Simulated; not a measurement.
Effect of holes 2.0×10^21 cm⁻³ on BaTiO3

Take BaTiO3 in the cubic perovskite structure (space group Pm-3m, No. 221; a = 4.019 Å) as the base.

Now apply this change: 0.130 holes added to each cell, a density of 2.0×10^21 cm⁻³, with a uniform compensating background at fixed cell and a 300 K Fermi–Dirac width.

All numbers come from PBE/PAW, no SOC. k-mesh 12×12×12 (Γ-centred); smearing 0.0259 eV (Fermi–Dirac).

Gap between the host's bands: 1.84 eV (base 1.78 eV)
Gap character: indirect, R → Γ (base indirect, R → Γ)
Fermi level relative to the doped band's edge (positive inside the band; to 0.05 eV): +0.05 eV

Final structure:

```yaml
crystal:
  lattice:
    - [4.01924, 0.00000, 0.00000]
    - [0.00000, 4.01924, 0.00000]
    - [0.00000, 0.00000, 4.01924]
  atoms:
    - { symbol: Ba, position: [0.00000, 0.00000, 0.00000] }
    - { symbol: Ti, position: [0.50000, 0.50000, 0.50000] }
    - { symbol: O, position: [0.00000, 0.50000, 0.50000] }
    - { symbol: O, position: [0.50000, 0.50000, 0.00000] }
    - { symbol: O, position: [0.50000, 0.00000, 0.50000] }
```
Cell charge +0.129856.

Charged cell with a jellium background: band edges are those of the host's band count, and energies are not comparable with the neutral cell. Relaxations can't break the symmetry they start with, and stability was not tested. Run without spin polarisation: BaTiO3.
